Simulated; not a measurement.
Some atoms of an NVE trajectory of MoS2 (2H layers), cell Mo32S64, started from the crystal [in the run: it stayed crystalline; mean temperature 1370 K (target 1380 K); density 4.85 g/cm³, volume +3 % from the start crystal's; mean pressure -0.4 GPa against a target of 0; under uneven stress (diagonal components 1.4 GPa apart)]; time step 2.0 fs, velocity Verlet. These are PBE + D3(BJ) (plane waves, PAW) values and carry that method's errors. On the run's last frame a denser k-mesh moved the forces by 0.035 eV/Å rms, the static pressure by -0.32 GPa and the free energy by -13 meV/atom, which is about how far such values are converged.

| atom | mass (u) | x y z (Å) | v (Å/fs) | F (eV/Å) |
|---|---|---|---|---|
| S5 | 32.060 | 0.17179 3.33559 4.69862 | 0.004218 0.002894 -0.004146 | 0.3054 0.7103 -0.7638 |
| S37 | 32.060 | 4.88775 6.36093 4.55925 | 0.006803 0.008578 -0.001042 | 0.8485 -2.3532 1.6485 |
| S40 | 32.060 | 4.67704 6.28387 1.51537 | -0.005846 0.009321 0.006323 | 1.4948 -0.4059 -0.3683 |
| S43 | 32.060 | 4.53452 9.67197 7.80999 | 0.000660 -0.000179 -0.001702 | 0.5179 0.6021 0.7783 |
| S51 | 32.060 | 6.15039 1.41845 7.58556 | 0.009531 -0.005785 0.003199 | 0.2770 0.2310 0.8214 |
| S63 | 32.060 | 6.13297 6.97501 7.93096 | -0.008499 -0.002490 0.000229 | 1.1960 1.4623 -2.6743 |
| S91 | 32.060 | 11.12994 9.93612 7.91220 | 0.001029 -0.000943 -0.003964 | -1.6140 -1.3170 -1.9539 |
| Mo93 | 95.950 | 10.90774 6.18564 9.49649 | 0.005120 0.002009 -0.002844 | 0.3707 0.0407 -1.6419 |

Problem. Give their positions one step later.

Solution. x' = x + vΔt + FΔt²/(2m), with 1 eV/(Å·u) = 0.0096485 Å/fs².
| atom | x' y' z' (Å) |
|---|---|
| S5 | 0.18041 3.34180 4.68987 |
| S37 | 4.90187 6.37667 4.55815 |
| S40 | 4.66625 6.30226 1.52779 |
| S43 | 4.53616 9.67197 7.80705 |
| S51 | 6.16961 1.40702 7.59245 |
| S63 | 6.11670 6.97091 7.92981 |
| S91 | 11.13102 9.93344 7.90310 |
| Mo93 | 10.91805 6.18967 9.49047 |
